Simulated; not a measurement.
Start from a 24-atom supercell of CdS in the wurtzite structure (space group P6_3mc, No. 186; a = 4.123 Å, c = 6.711 Å) at its relaxed geometry.

The values are results of PBEsol, PAW, 420 eV (spin-orbit coupling left out), not measurements.

One neutral defect a cell, atoms relaxed at fixed cell.

One change was made to it. Results:

```tsv
quantity	base	after
gap of the supercell	1.09 eV	0.24 eV
total moment of the cell	–	1.0 μB
pressure	0.0 GPa	0.2 GPa
largest displacement of a host atom from its site in the perfect cell	–	0.16 Å
```

Task: Which change produced these results?
(A) H interstitial (started 2.29 Å from the nearest host atom)
(B) S interstitial (started 2.29 Å from the nearest host atom)
(C) S on a Cd site (antisite), symmetric start

Result: A, H interstitial (started 2.29 Å from the nearest host atom). For comparison, the gap of the supercell in the other runs: S on a Cd site (antisite), symmetric start gives 0.97 eV; S interstitial (started 2.29 Å from the nearest host atom) gives 0.65 eV.

The magnetic state is the one reached from the starting moments; the real material's order can differ, and small cells can't hold many antiferromagnetic ones. In so small a cell the defect repeats every few ångströms: this is an ordered compound, not a dilute defect. The antisite S started exactly on the Cd site and moved well off it as it relaxed; the interstitials started slightly shaken. Seeded moments were not kept for S on a Cd site (antisite) and S interstitial (started 2.29 Å from the nearest host atom). A gap here joins edges of opposite spin (a spin-flip gap).
